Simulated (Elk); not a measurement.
# Worked example: self-consistent single point of LaNiGe3 (I4mm, 5 atoms in the cell) in Elk

Computed with PBEsol, all-electron FP-LAPW, Elk's shipped species files, APW+lo basis with extra local orbitals run with Elk.

Input:

```
tasks
  0

xctype
  22

rgkmax
  8.0

gmaxvr
  16.0

nxlo
  2

lorbcnd
  .true.

rmtscf
  0.87

lmaxi
  3

stype
  0

swidth
  0.00734986

scale
  10.90770373

avec
   -0.3824275134    0.3824275134    0.8411292374
    0.3824275134   -0.3824275134    0.8411292374
    0.3824275134    0.3824275134   -0.8411292374

atoms
  3   : nspecies
  'La.in'   : spfname
  1   : natoms; atposl, bfcmt below
  0.5719000000  0.5719000000  0.0000000000    0.0 0.0 0.0
  'Ni.in'   : spfname
  1   : natoms; atposl, bfcmt below
  0.2340900000  0.2340900000  0.0000000000    0.0 0.0 0.0
  'Ge.in'   : spfname
  3   : natoms; atposl, bfcmt below
  0.8299300000  0.3299300000  0.5000000000    0.0 0.0 0.0
  0.3299300000  0.8299300000  0.5000000000    0.0 0.0 0.0
  0.9909600000  0.9909600000  0.0000000000    0.0 0.0 0.0

ngridk
  6 6 6
```

Output (repeated stretches shortened):

```
│ Elk code version 10.2.4 │

All units are atomic (Hartree, Bohr, etc.)

│ Ground-state run starting from atomic densities │

Lattice vectors :
  -4.171406014       4.171406014       9.174788520
   4.171406014      -4.171406014       9.174788520
   4.171406014       4.171406014      -9.174788520

Unit cell volume      :    638.5883331
Brillouin zone volume :   0.3884352416

Muffin-tin inner radius fraction :   0.1000000000E-01

Nuclei treated as point charges

Species :    1 (La)
 parameters loaded from : La.in
 name : lanthanum
 nuclear charge    :   -57.00000000
 electronic charge :    57.00000000
 atomic mass :    253209.2364
 muffin-tin radius :    2.436000000
 number of radial points in muffin-tin :    697
 atomic positions (lattice), magnetic fields (Cartesian) :
   1 :   0.00000000  0.00000000  0.00000000    0.00000000  0.00000000  0.00000000

Species :    2 (Ni)
 parameters loaded from : Ni.in
 name : nickel
 nuclear charge    :   -28.00000000
 electronic charge :    28.00000000
 atomic mass :    106991.5230
 muffin-tin radius :    2.088000000
 number of radial points in muffin-tin :    497
 atomic positions (lattice), magnetic fields (Cartesian) :
   1 :   0.66219000  0.66219000  0.00000000    0.00000000  0.00000000  0.00000000

Species :    3 (Ge)
 parameters loaded from : Ge.in
 name : germanium
 nuclear charge    :   -32.00000000
 electronic charge :    32.00000000
 atomic mass :    132414.6195
 muffin-tin radius :    2.088000000
 number of radial points in muffin-tin :    497
 atomic positions (lattice), magnetic fields (Cartesian) :
   1 :   0.25803000  0.75803000  0.50000000    0.00000000  0.00000000  0.00000000
   2 :   0.75803000  0.25803000  0.50000000    0.00000000  0.00000000  0.00000000
   3 :   0.41906000  0.41906000  0.00000000    0.00000000  0.00000000  0.00000000

Total number of atoms per unit cell :    5

Spin treatment :
 spin-unpolarised

Number of Bravais lattice symmetries :   16
   [... lines left out ...]
Maximum |G| for potential and density :    16.00000000
 potential will be trimmed for |G| > 2 gkmax
Constant for pseudocharge density :   10
Radial integration step length :    4

G-vector grid sizes :     56    56    56
Number of G-vectors :    44139

Maximum angular momentum used for
 APW functions                      :    8
 outer part of muffin-tin           :    6
 inner part of muffin-tin           :    3

Total nuclear charge    :   -181.0000000
Total core charge       :    112.0000000
Total valence charge    :    69.00000000
Total excess charge     :    0.000000000
Total electronic charge :    181.0000000

Effective Wigner radius, rₛ :   0.9443897509

Number of empty states         :   20
Total number of valence states :   55
Total number of core states    :  112

Conduction state local-orbitals added automatically
Total number of local-orbitals :  400

Exchange-correlation functional :     22     0     0
 PBEsol, Phys. Rev. Lett. 100, 136406 (2008)
 gradient requirement :    1
 generalised gradient approximation (GGA)

Smearing type :    0
 Gaussian
Smearing width :   0.7349860000E-02
Effective electronic temperature (K) :    2320.902224

Mixing type :    3
 Broyden mixing, J. Phys. A: Math. Gen. 17, L317 (1984)

Kohn-Sham potential initialised from atomic data
│ Self-consistent loop started │
│ Loop number : 1 │
 total energy                :     -16333.8446548
│ Loop number : 2 │
 total energy                :     -16332.8727930
RMS change in Kohn-Sham potential (target) :   0.2715149878     (  0.1000000000E-05)
Absolute change in total energy (target)   :   0.9718618369     (  0.1000000000E-03)
│ Loop number : 3 │
 total energy                :     -16331.4772510
RMS change in Kohn-Sham potential (target) :   0.2461338088     (  0.1000000000E-05)
Absolute change in total energy (target)   :    1.638507504     (  0.1000000000E-03)
│ Loop number : 4 │
 total energy                :     -16331.3692356
RMS change in Kohn-Sham potential (target) :   0.2171129190     (  0.1000000000E-05)
Absolute change in total energy (target)   :   0.5176422739     (  0.1000000000E-03)
│ Loop number : 5 │
 total energy                :     -16331.5045016
RMS change in Kohn-Sham potential (target) :   0.2172175431     (  0.1000000000E-05)
Absolute change in total energy (target)   :   0.5855480065E-02 (  0.1000000000E-03)
   [... lines left out ...]
Absolute change in total energy (target)   :   0.2388531142E-02 (  0.1000000000E-03)
│ Loop number : 19 │
 total energy                :     -16306.9858239
RMS change in Kohn-Sham potential (target) :   0.1191671897E-05 (  0.1000000000E-05)
Absolute change in total energy (target)   :   0.1574094402E-02 (  0.1000000000E-03)
│ Loop number : 20 │
 total energy                :     -16306.9858926
RMS change in Kohn-Sham potential (target) :   0.8328527885E-06 (  0.1000000000E-05)
Absolute change in total energy (target)   :   0.3248067806E-03 (  0.1000000000E-03)
│ Loop number : 21 │
 total energy                :     -16306.9858479
RMS change in Kohn-Sham potential (target) :   0.1978058434E-06 (  0.1000000000E-05)
Absolute change in total energy (target)   :   0.1259457476E-03 (  0.1000000000E-03)
│ Loop number : 22 │
 total energy                :     -16306.9858594
RMS change in Kohn-Sham potential (target) :   0.1043180957E-06 (  0.1000000000E-05)
Absolute change in total energy (target)   :   0.1998643711E-04 (  0.1000000000E-03)
Convergence targets achieved

│ Loop number : 23 │

Energies :
 Fermi                       :     0.360728297803
 sum of eigenvalues          :     -9716.15156659
 electron kinetic            :      17057.4922784
 core electron kinetic       :      16372.4381905
 Coulomb                     :     -32866.4018593
 Coulomb potential           :     -26119.8551022
 nuclear-nuclear             :     -1661.76554832
 electron-nuclear            :     -36289.4175198
 Hartree                     :      5084.78120880
 Madelung                    :     -19806.4743082
 xc potential                :     -653.788742776
 exchange                    :     -487.715898027
 correlation                 :     -10.3603767618
 total energy                :     -16306.9858557

Density of states at Fermi energy :    54.90860495
 (states/Hartree/unit cell)

Estimated indirect band gap :   0.1527494826E-02
 from k-point     44 to k-point     27
Estimated direct band gap   :   0.1028245907E-01
 at k-point     48

Charges :
 core                        :    112.0000000
 valence                     :    69.00000000
 interstitial                :    11.38748343
 muffin-tins (core leakage)
  species :    1 (La)
   atom    1                 :    53.69665856     (  0.1588856604E-02)
  species :    2 (Ni)
   atom    1                 :    26.63293365     (  0.1496026216E-02)
  species :    3 (Ge)
   atom    1                 :    29.75599215     (  0.1969017090E-02)
   atom    2                 :    29.75599215     (  0.1969017090E-02)
   atom    3                 :    29.77094007     (  0.1971208119E-02)
 total in muffin-tins        :    169.6125166
 total calculated charge     :    180.9762518
 total charge                :    181.0000000
 error                       :   0.2374819587E-01

│ Self-consistent loop stopped │
```

The run converged in 23 iterations. The count includes the last loop, which Elk runs after its targets are met.

The starting cell comes from a database of computed structures (which also holds hypothetical and non-ambient phases and stackings), without a prior relaxation at this level. Its lattice was rescaled by a random factor within 2.5 % of one. Spin polarisation is off. Values depend on the basis (sphere radii, cutoffs, local orbitals), which need not be converged. The log's line on a gap gives a spacing of levels on this mesh, which the program prints for metals too.

Cost on one core of a shared machine: roughly 10 min.
